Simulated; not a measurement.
**Al under a change: tensor shear ε_xy = +1.71 %**

Start from Al in the fcc (Cu type) structure (space group Fm-3m, No. 225; a = 3.994 Å; relaxed with 0.1 eV smearing). Axes: x, y, z lie along the cube axes.

The change: a pure shear with ε_xy = ε_yx = 0.0171; the atoms relax in the strained cell.

Method: r2SCAN (PAW; 500 eV plane waves; no spin-orbit coupling). k-mesh 28×28×28 (Γ-centred); smearing 0.1 eV (Fermi–Dirac).

The energy goes up by 2.5 meV/atom and the pressure (mean of the normal stresses, compression positive) stays essentially unchanged (0.0 GPa before the shear, 0.1 GPa after it). The band gap stays zero and the stress (xx, yy, zz, yz, xz, xy; compression positive) amounts to (0.2, 0.2, 0.1, 0.0, 0.0, -1.6) GPa.

Cost of the whole job for the changed cell (relaxation, final SCF and bands): around 120 core-seconds (rough).

No phonon test of stability was made.
